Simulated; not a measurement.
Surface: alpha-Al2O3(0001), fully hydroxylated, (sqrt3 x sqrt3)R30 cell, 3 oxygen layers, lowest OH layer fixed; cell 8.3 x 8.3 Å at 120°; about 4 Å thick over its heavy atoms, 18 atoms held. Level of theory: PBE-D3(BJ) (plane waves to 420 eV, PAW). k mesh 1 x 1 x 1. The slab states were run without spin polarisation. No spin-orbit coupling. Slab thickness, cell and mesh are as stated and are not converged limits. Each barrier is the saddle point's height over the relaxed start (climbing-image NEB, finished by a saddle search where needed); no vibrational corrections are included. The program's default check of the saddle order raised no doubt, which doesn't prove first order. The relaxed ends are local minima reached from one prepared geometry each.

Elementary step: the surface fragment of TMI exchanges a second ligand with a neighbouring O-H group. It starts from the surface left by an earlier step (TMI exchanges a ligand with a surface O-H group and alkane forms), after CH4 has left. Bonds to break: O(1)-H(49), In(a0)-C(a9). Bonds to form or keep: O(1)-In(a0), H(49)-C(a9).

Relaxed start, atoms near the reaction:

| atom | x (Å) | y (Å) | z (Å) |
|---|---|---|---|
| O(0) | 0.789 | 1.269 | 6.210 |
| O(1) | -1.665 | 2.811 | 6.158 |
| O(2) | 3.069 | 2.860 | 6.203 |
| O(3) | -3.846 | 4.209 | 6.215 |
| O(4) | 0.877 | 4.181 | 6.171 |
| O(5) | -1.562 | 0.073 | 6.196 |
| O(6) | -1.573 | 5.436 | 6.203 |
| O(7) | -4.006 | 1.418 | 6.234 |
| O(8) | -6.465 | 2.801 | 6.157 |
| Al(9) | -2.403 | 1.404 | 5.267 |
| Al(10) | 2.423 | 1.360 | 5.365 |
| Al(11) | -0.014 | 5.509 | 5.278 |
| Al(12) | -0.008 | -0.001 | 4.959 |
| Al(13) | -2.416 | 4.153 | 4.997 |
| Al(14) | 2.372 | 4.090 | 4.963 |
| O(15) | -0.905 | 1.363 | 4.019 |
| O(16) | -3.134 | 2.664 | 4.015 |
| O(17) | 1.630 | 2.637 | 4.043 |
| O(18) | 1.632 | 0.087 | 4.030 |
| O(19) | -0.750 | 4.239 | 4.020 |
| O(20) | -3.151 | 0.106 | 4.039 |
| O(21) | -3.295 | 5.518 | 4.031 |
| O(22) | 1.492 | 5.514 | 4.038 |
| Al(25) | -0.008 | 2.755 | 3.098 |
| Al(27) | -2.407 | 1.350 | 2.741 |
| H(48) | 0.939 | 0.876 | 7.081 |
| H(49) | -0.689 | 2.785 | 6.207 |
| H(52) | 1.292 | 4.340 | 7.028 |
| H(53) | -1.312 | 0.396 | 7.071 |
| H(54) | -1.562 | 4.952 | 7.039 |
| H(55) | -4.557 | 2.159 | 5.897 |
| H(56) | -6.825 | 2.870 | 7.050 |
| In(a0) | -3.755 | 3.113 | 7.976 |
| C(a5) | -5.662 | 3.017 | 9.083 |
| H(a6) | -6.345 | 3.852 | 8.869 |
| H(a7) | -6.194 | 2.075 | 8.892 |
| H(a8) | -5.439 | 3.057 | 10.157 |
| C(a9) | -1.951 | 2.960 | 9.193 |
| H(a10) | -1.114 | 3.521 | 8.763 |
| H(a11) | -2.147 | 3.308 | 10.215 |
| H(a12) | -1.650 | 1.905 | 9.242 |

Question: Is there a barrier, and what are it and the reaction energy?

Answer: Barrier 1.55 eV forward and 1.26 eV back, reaction energy +0.29 eV. On a denser k mesh the barrier rises by 0.07 eV.

Question: How long are the bonds that change, at the top of the path?

Answer: 
```tsv
pair	start (Å)	top (Å)	end (Å)
O(1)-H(49)	0.98	1.20	2.51
O(1)-In(a0)	2.79	2.23	2.07
H(49)-C(a9)	3.25	1.45	1.10
In(a0)-C(a9)	2.18	2.62	3.94
```

Here TMI is trimethylindium.
